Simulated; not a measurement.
**Pulling apart rock-salt HfN on a (110) plane**

A periodic column of 16 atoms of rock-salt HfN on a (110) plane, 12.9 Å high with a cross-section of 14.62 Å², is opened rigidly by δ between two planes (HfN and HfN) that lie 1.61 Å apart in the crystal; no atom relaxes. E is the energy per area over the closed crystal. It reaches 5.47 J/m² at δ = 3.5 Å and 5.639 J/m² at 7 Å, which is taken as W, the work of separation into unrelaxed faces. Rose's binding relation, made for metals, has E = W·[1 - (1 + t)·exp(-t)] with t = δ/λ, so each row gives a t, and t should be a line through zero in δ. At large t a small error in W moves t much: 1 % in W is about 0.05 at t = 3. Calculation: PBE (plane waves to 420 eV, PAW). All rows share a 13×9×4 k mesh and Fermi-Dirac smearing of 0.1 eV (energies taken to zero smearing), without spin polarisation or spin-orbit coupling.

| δ (Å) | t | E (J/m²) |
|---|---|---|
| 0.30 | 0.56 | 0.613 |
| 0.45 | 0.85 | 1.174 |
| 0.60 | 1.14 | 1.776 |
| 0.80 | 1.53 | 2.547 |
| 1.00 | 1.92 | 3.219 |
| 1.70 | ? | ? |

The 5 complete rows are fitted with a straight line, t against δ. With u = δ - 0.63, the rows have u = -0.33000, -0.18000, -0.03000, 0.17000, 0.37000. Means: u 0, t 1.200. About the means, the sum of products is 0.59850 and the sum of squares of u is 0.30800; the slope is their ratio. Least squares gives t = 1.200 + 1.943·u. Residuals (row less fit): 0.001, 0.000, -0.002, 0.000, 0.001; standard error 0.001 (degrees of freedom: 3). The slope gives λ = 0.51 Å, and the line's value at δ = 0 is -0.02, where the relation has zero. The relation's largest opening stress is W/(e·λ) = 5.639/(2.718 × 0.51) × 10 = 41 GPa; the steepest step between computed openings has 40 GPa.

Q: Estimate the missing t (δ = 1.70); what did the run itself give?

A: u = 1.07000, so t = 1.200 + 1.943 × 1.07000 = 3.279. The calculation gives 3.10, 0.179 below the prediction (7.0 % of the range of t in the table). The row lies outside the fitted rows, so this is an extrapolation.

 Openings of 0.15, 1.3, 2.2 and 2.8 Å were run too and aren't shown. Only series are tabulated where E rises all the way to W of 0.6 J/m² or more and the shown t lie near a line through zero, so the table doesn't show how often the relation holds.

In energy, the predicted t means E = 5.639 × [1 - (1 + 3.28)·exp(-3.28)] = 4.73 J/m², against 4.60 J/m² from the run.

Each row is one calculation, so residuals can be the form's limits or numerical noise.
